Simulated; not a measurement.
# A computed series for BN: response to strain

Consider BN in the zinc blende structure (space group F-43m, No. 216; a = 3.606 Å). Axes: x, y, z lie along the cube axes.

Strains are applied to the cell and any free atomic positions relax; under biaxial strain the out-of-plane vector relaxes too.

Calculations: PBEsol, PAW, 420 eV (spin-orbit coupling left out).

Notes on the quantities. pressure: mean of the normal stresses, compression positive.

```json
[
 {"change": "base", "band gap": "4.30 eV", "ratio −ε⊥/ε∥": "–", "pressure": "0.00 GPa"},
 {"change": "biaxial strain −2.50 %, plane normal [111], relaxed out of plane", "band gap": "4.24 eV", "ratio −ε⊥/ε∥": "0.17", "pressure": "19.84 GPa"},
 {"change": "biaxial strain −2.08 %, plane normal [111], relaxed out of plane", "band gap": "4.26 eV", "ratio −ε⊥/ε∥": "0.17", "pressure": "16.19 GPa"},
 {"change": "biaxial strain −1.67 %, plane normal [111], relaxed out of plane", "band gap": "4.27 eV", "ratio −ε⊥/ε∥": "0.17", "pressure": "12.76 GPa"},
 {"change": "biaxial strain −1.25 %, plane normal [111], relaxed out of plane", "band gap": "4.28 eV", "ratio −ε⊥/ε∥": "0.17", "pressure": "9.37 GPa"},
 {"change": "biaxial strain −0.83 %, plane normal [111], relaxed out of plane", "band gap": "___", "ratio −ε⊥/ε∥": "0.17", "pressure": "___"},
 {"change": "biaxial strain +0.83 %, plane normal [111], relaxed out of plane", "band gap": "4.25 eV", "ratio −ε⊥/ε∥": "0.16", "pressure": "-5.65 GPa"},
 {"change": "biaxial strain +1.25 %, plane normal [111], relaxed out of plane", "band gap": "4.22 eV", "ratio −ε⊥/ε∥": "0.16", "pressure": "-8.34 GPa"},
 {"change": "biaxial strain +2.08 %, plane normal [111], relaxed out of plane", "band gap": "4.18 eV", "ratio −ε⊥/ε∥": "0.16", "pressure": "-13.36 GPa"},
 {"change": "biaxial strain +2.50 %, plane normal [111], relaxed out of plane", "band gap": "4.15 eV", "ratio −ε⊥/ε∥": "0.16", "pressure": "-15.74 GPa"}
]
```

Task: What belongs in the blanks?

Result: 
- biaxial strain −0.83 %, plane normal [111], relaxed out of plane, band gap: 4.29 eV
- biaxial strain −0.83 %, plane normal [111], relaxed out of plane, pressure: 6.10 GPa

No phonon test of stability was made.
